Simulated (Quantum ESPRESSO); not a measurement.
Quantum ESPRESSO 7.5, DFT, PBE, plane waves, PseudoDojo 0.5 standard norm-conserving PBE (local tails restored to the Coulomb form): unreconstructed Si(100) slab of 9 layers, 1x1, atoms displaced (Si9), unrelaxed, 9 atoms. Basis and mesh were picked for this test and aren't claimed converged.

```
Property                                                Result
----------------------------  --------------------------------
cell                          3.84, 3.84, 22.86 Å; 90, 90, 90°
distance to the nearest atom                    2.15 to 2.37 Å
task                                                       scf
k mesh                                                   6×6×1
ecutwfc                                                  36 Ry
ecutrho                                                 144 Ry
occupations                                           smearing
smearing                                                    mv
degauss                                                0.02 Ry
conv_thr                                              9e-09 Ry
tprnfor                                                   true
tstress                                                  false
k-point pools (-nk)                                          8
diagonalization                                david (default)
k-points computed                                           20
bands                                                       22
electrons                                                   36
G-vectors of the density                                 66277
FFT grid                                             27×27×180
```

Settings of this run: mixing_mode = TF, mixing_beta = 0.1, mixing_ndim = 8; 8 ranks.

```tsv
SCF iteration	band solver's avg # of iterations (first pass)	estimated scf accuracy (Ry)
1	3.2	0.33092148
2	1.0	0.29680238
3	2.0	0.02706006
4	7.6	0.02436926
5	1.2	0.01684611
6	1.0	0.01301264
7	1.6	0.00930268
8	1.1	0.00860501
9	1.4	0.00434812
10	2.2	0.00276092
11	2.8	0.00157045
12	6.2	0.00091503
13	2.6	0.00086305
14	2.9	0.00122521
…	…	…
25	2.0	0.00000485
26	3.2	0.00000331
27	1.6	0.00000341
28	1.0	0.00000281
29	1.6	0.00000225
30	1.2	0.00000125
31	1.5	0.00000109
32	1.9	0.00000069
…	…	…
41	1.4	0.00000011
42	1.0	0.00000010
43	2.9	0.00000008
44	1.9	0.00000003
45	1.9	0.00000002
46	2.8	0.00000002
47	2.0	9.1E-09
48	2.1	6.3E-09
```

It converged after 48 SCF iterations.

Q: Which change of one setting makes this cycle converge in far fewer steps?

A: Several could match; the one computed here: mixing_beta = 1 (20 SCF iterations) or mixing_mode = plain (22 SCF iterations) or mixing_beta = 0.7 (22 SCF iterations), all else kept. The other changes of this size gave: mixing_beta = 0.4 (26); mixing_mode = local-TF (28); mixing_beta = 0.2 (34). With more settings changed, the fewest of all runs of this system: mixing_mode = local-TF, mixing_beta = 0.7 (14). The first change moves the result by: energy equal as printed, forces (largest component) 0.14 meV/Å. Counts are of single runs.
